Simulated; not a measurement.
The parent structure is BeTe in the zinc blende structure (space group F-43m, No. 216; a = 5.604 Å). Axes: x, y, z lie along the cube axes.

All numbers come from PBEsol (PAW; 420 eV plane waves; no SOC).

For the base:

| Quantity | Value |
|---|---|
| Band gap | 1.84 eV |

The change: compressive biaxial strain of 3.00 % in the plane normal to [001], as in epitaxy on a mismatched substrate; the out-of-plane cell vector and the atoms relax.

How does this affect the energy relative to the base and band gap?

The energy grows by 14 meV/atom; the band gap decreases by 0.33 eV to 1.51 eV.

Spin-orbit coupling, missing from the scalar runs, can matter with Te. No phonon test of stability was made.
